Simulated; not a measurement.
TiAl, point defects

Consider a 16-atom supercell of TiAl (space group P4/mmm, No. 123; a = 2.8243 Å, c = 4.0708 Å) at its relaxed geometry.

One neutral defect a cell, atoms relaxed at fixed cell.

The values are results of PBE, without spin-orbit coupling, not measurements.

```csv
case,pressure,largest displacement of a host atom from its site in the perfect cell
perfect supercell,0.0 GPa,–
Tl on a Al site (arrangement A),3.0 GPa,0.10 Å
Tl on a Al site (arrangement B),3.0 GPa,0.10 Å
"Si on a Al site, symmetric start",-1.9 GPa,0.08 Å
```

In so small a cell the defect repeats every few ångströms: this is an ordered compound, not a dilute defect. Defects with a symmetric start kept the site's symmetry and may sit on a saddle; the others started slightly shaken. All final runs are without spin polarisation.
